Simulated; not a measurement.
# Response to strain in ZrN

Start from ZrN in the rock salt structure (space group Fm-3m, No. 225; a = 4.595 Å; relaxed with 0.1 eV smearing). Axes: x, y, z lie along the cube axes.

Strains are applied to the cell and any free atomic positions relax; under stress the whole cell relaxes.

Level of theory: PBE, scalar-relativistic without spin-orbit coupling.

Notes on the quantities. energy relative to the base: free energy F.

| variant | space group | energy relative to the base | shortest interatomic distance |
|---|---|---|---|
| base | Fm-3m (No. 225) | 0 meV/atom | 2.298 Å |
| isotropic strain +3.86 % | Fm-3m (No. 225) | +111 meV/atom | 2.386 Å |
| uniaxial strain ε_xx = −2.70 % | I4/mmm (No. 139) | +16 meV/atom | 2.236 Å |
| uniaxial strain ε_yy = −0.16 % | I4/mmm (No. 139) | +0.1 meV/atom | 2.294 Å |
| uniaxial stress, 3 GPa compression along z | I4/mmm (No. 139) | ___ | ___ |

Q: What belongs in the blanks?

A: 
- uniaxial stress, 3 GPa compression along z, energy relative to the base: +0.7 meV/atom
- uniaxial stress, 3 GPa compression along z, shortest interatomic distance: 2.284 Å

Stability under load was not tested beyond the relaxation. The final runs are not spin-polarised. An odd electron count without spin: ZrN.
